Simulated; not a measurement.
Structures of equal composition on the (100) surface of 3C silicon carbide (Si plane on top): 1x1 symmetric dihydride; 1x1 canted dihydride. The slabs share one bottom face, and each structure is named by its start. The canted start did not stay a dihydride: it relaxed to one hydrogen on top of each surface Si and one bridging neighbouring Si atoms. The symmetric one kept both hydrogens on the same Si, held by its symmetry. These are constructed structures in small cells; real faces may alloy, dewet or reconstruct in larger ones, and not all known structures of the face are among them. Slabs of eight atomic layers with hydrogen on both faces, Fermi-Dirac smearing of 0.025 eV. Bottom of the slabs: dihydride, held. Relaxed from the named starts with such symmetry as they have, on meshes of like density; energies extrapolated to zero smearing; no spin-orbit coupling, no U. Spin-polarised runs, if any, are marked in brackets, and their order is one that fits the cell; the others ran without spin. Where a second, spin-polarised start was run, the lower counts.

Host crystal: 3C silicon carbide, with a band gap (PBE, scalar-relativistic without spin-orbit coupling).

These are HSE06, at the PBE geometry (plane waves to 420 eV, PAW) values and carry that method's errors.

Put the candidates in order of energy per 1x1 cell, lowest first, for HSE06, at the PBE geometry.

1x1 canted dihydride (0.000 eV), 1x1 symmetric dihydride (1.622 eV, no gap over 0.04 eV on the mesh)
